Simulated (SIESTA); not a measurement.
Worked example: self-consistent single point of BaS3 (P-42_1m, 8 atoms in the cell) in SIESTA.

Method of the run: GGA PBEsol, numerical atomic orbitals DZP, PseudoDojo PBEsol standard norm-conserving potentials (rewritten from UPF to PSML) run with SIESTA.

The change in words: lattice scaled by 0.98. Reference geometry:
```
CELL_PARAMETERS angstrom
      7.09656     0.00000     0.00000
      0.00000     7.09656     0.00000
      0.00000     0.00000     4.30370
ATOMIC_POSITIONS crystal
  Ba 0.50000 0.50000 0.00000
  Ba 0.00000 0.00000 0.00000
  S  0.67788 0.82212 0.47519
  S  0.82212 0.32212 0.52481
  S  0.32212 0.17788 0.47519
  S  0.17788 0.67788 0.52481
  S  0.50000 0.00000 0.21151
  S  0.00000 0.50000 0.78849
```

Reference input (self-consistent single point, DFT, GGA PBEsol, numerical atomic orbitals DZP, PseudoDojo PBEsol standard norm-conserving potentials (rewritten from UPF to PSML)): XC.functional = GGA; XC.authors = PBEsol; potentials = PseudoDojo PBEsol standard; PAO.BasisSize = DZP; PAO.EnergyShift = 0.01 Ry; MeshCutoff = 400 Ry; kgrid.MonkhorstPack = 3 3 5; OccupationFunction = FD; ElectronicTemperature = 10 K; MaxSCFIterations = 150; SCF.Mixer.Method = Pulay; SCF.Mixer.Weight = 0.2. This run's input differs from it in these lines:

```diff
@@ -12,5 +12,5 @@
 %block LatticeVectors
-     7.096561000    0.000000000    0.000000000
-     0.000000000    7.096561000    0.000000000
-     0.000000000    0.000000000    4.303703000
+     6.954630000    0.000000000    0.000000000
+     0.000000000    6.954630000    0.000000000
+     0.000000000    0.000000000    4.217629000
 %endblock LatticeVectors
@@ -18,10 +18,10 @@
 %block AtomicCoordinatesAndAtomicSpecies
-     6.705278358    6.705278358    0.000000000  1
+     6.571172999    6.571172999    0.000000000  1
      0.000000000    0.000000000    0.000000000  1
-     9.090748187   11.025086888    3.864634732  2
-    11.025086888    4.319808530    4.268185260  2
-     4.319808530    2.385469829    3.864634732  2
-     2.385469829    9.090748187    4.268185260  2
-     6.705278358    0.000000000    1.720172756  2
-     0.000000000    6.705278358    6.412647235  2
+     8.908933505   10.804585492    3.787342091  2
+    10.804585492    4.233412493    4.182821614  2
+     4.233412493    2.337760506    3.787342091  2
+     2.337760506    8.908933505    4.182821614  2
+     6.571172999    0.000000000    1.685769325  2
+     0.000000000    6.571172999    6.284394380  2
 %endblock AtomicCoordinatesAndAtomicSpecies
```

Log, with long lists cut:

```
        iscf     Eharris(eV)        E_KS(eV)     FreeEng(eV)     dDmax    Ef(eV) dHmax(eV)
   scf:    1    -3315.005776    -3323.496977    -3323.496977  1.481523 -4.748943  2.313703
   scf:    2    -3324.997658    -3324.343961    -3324.343961  0.046337 -3.496553  1.672387
   scf:    3    -3324.802710    -3324.629367    -3324.629367  0.055548 -4.077989  0.906269
   scf:    4    -3324.723865    -3324.683523    -3324.683523  0.050886 -2.996904  0.060859
   scf:    5    -3324.685823    -3324.684894    -3324.684894  0.005289 -3.039926  0.028697
   [... 2 lines left out ...]
   scf:    8    -3324.685124    -3324.685121    -3324.685121  0.000274 -3.042442  0.001029
   scf:    9    -3324.685121    -3324.685121    -3324.685121  0.000052 -3.041738  0.000726
   scf:   10    -3324.685121    -3324.685121    -3324.685121  0.000030 -3.041847  0.000104
   scf:   11    -3324.685121    -3324.685121    -3324.685121  0.000009 -3.041835  0.000020
SCF Convergence by DM+H criterion
max |DM_out - DM_in|         :     0.0000092722
max |H_out - H_in|      (eV) :     0.0000201932
SCF cycle converged after 11 iterations

Using DM_out to compute the final energy and forces

siesta: E_KS(eV) =            -3324.6851

siesta: E_KS - E_eggbox =     -3324.6851

siesta: Atomic forces (eV/Ang):
     1   -0.000000    0.000000    0.000000
     2    0.000000   -0.000000   -0.000000
     3    0.500243   -0.500243    0.402651
     4   -0.500243   -0.500243   -0.402651
     5   -0.500243    0.500243    0.402651
     6    0.500243    0.500243   -0.402651
     7    0.000000   -0.000000   -0.632801
     8    0.000000    0.000000    0.632801
   Tot    0.000000    0.000000    0.000000
   Max    0.632801
   Res    0.379217    sqrt( Sum f_i^2 / 3N )
   Max    0.632801    constrained

   [... lines left out ...]
siesta: FreeEng =     -3324.685121
   [... lines left out ...]
siesta:     0.008607   -0.000000   -0.000000
siesta:    -0.000000    0.008607   -0.000000
siesta:    -0.000000   -0.000000    0.004082

siesta: Cell volume =        203.993549 Ang**3

siesta: Pressure (static):
siesta:                Solid            Molecule  Units
siesta:          -0.00007731         -0.00006599  Ry/Bohr**3
siesta:          -0.00709830         -0.00605927  eV/Ang**3
siesta:         -11.37272809         -9.70801554  kBar
```

The run converged in 11 iterations. Against the reference run the free energy drops by 25.3 meV/atom, the pressure goes from -3.78 to -1.14 GPa, the largest force goes from 0.252 to 0.814 eV/Å and the gap on the mesh goes from 1.845 to 1.960 eV.

The starting cell comes from a database of computed structures (which also holds hypothetical and non-ambient phases and stackings), without a prior relaxation at this level. Its lattice was rescaled by a random factor within 2.5 % of one. For this run, on top of that: lattice scaled by 0.98. Values carry the incompleteness of an atom-centred basis. The basis of the alkali or alkaline-earth atoms may lack their empty d shell, which can raise the gap.

Cost on one core of a shared machine: roughly 30 s.
